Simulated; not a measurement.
For ZrAu2 (I4/mmm, No. 139), LDA (plane waves, PAW) gives:

* **lattice constant a**: 3.517 Å
* **lattice parameter c**: 8.657 Å

Question: What does PBE (PAW) give for the same quantities?

Answer: 
- lattice constant a: 3.596 Å (grows by 2.2 %)
- lattice parameter c: 8.851 Å (increases by 2.2 %)

Changes are worked out from the printed values.

Unless a cell is named, each level is at its own relaxed cell (LDA 17.85, PBE 19.08 Å³/atom).

Levels without +SOC leave out spin–orbit coupling, which shifts energies and cells of such heavy elements.

Caveats: the relaxation could not lower the start's symmetry, so the cell can be a saddle point above a distorted one (LDA, PBE). The program's density-functional and Hartree–Fock values are scalar-relativistic unless marked +SOC, with PAW data made under PBE.
